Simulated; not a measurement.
## Carrier properties of BN under load (space group R3m)

Input:

```xyz
2
Lattice="-0.0335 1.7733 1.7733 1.7733 -0.0335 1.7733 1.7733 1.7733 -0.0335" Properties=species:S:1:pos:R:3 pbc="T T T"
B     -0.0016    -0.0016    -0.0016
N      0.8799     0.8799     0.8799
```

Method: r2SCAN, rigid bands (plane waves, PAW, scalar-relativistic). Condition of this run: uniaxial stress along [111] of 27 GPa (compression positive) (the target of the relaxation). How the cell was made: cell and atoms relaxed with PBEsol, then loaded as said.

band gap: 4.89 eV
electron conductivity mass (300 K, dilute): 0.38 mₑ
hole conductivity mass (300 K, dilute): 0.61 mₑ
effective density of states N_c (300 K): 2.1e19 cm⁻³
effective density of states N_v (300 K): 1.8e19 cm⁻³
density-of-states mass, electrons: 0.89 mₑ
density-of-states mass, holes: 0.81 mₑ
Seebeck coefficient, n-type 1e19 cm⁻³, 300 K: -281 μV/K
best n-type power factor at 300 K for τ = 10 fs (along the Cartesian axes x, y and z, which are equivalent here and aren't the principal axes; densities from 1e16 to 1e21 cm⁻³ tried, whether or not they can be reached): 9.0 μW/(cm·K²) at 1e20 cm⁻³
Seebeck coefficient, p-type 1e19 cm⁻³, 300 K: 282 μV/K

Rigid bands; masses and Seebeck coefficients take one relaxation time τ for all states and one kind of carrier; polarons and phonon drag are left out. Spin-orbit coupling is left out. Geometry: cell and atoms relaxed with PBEsol.
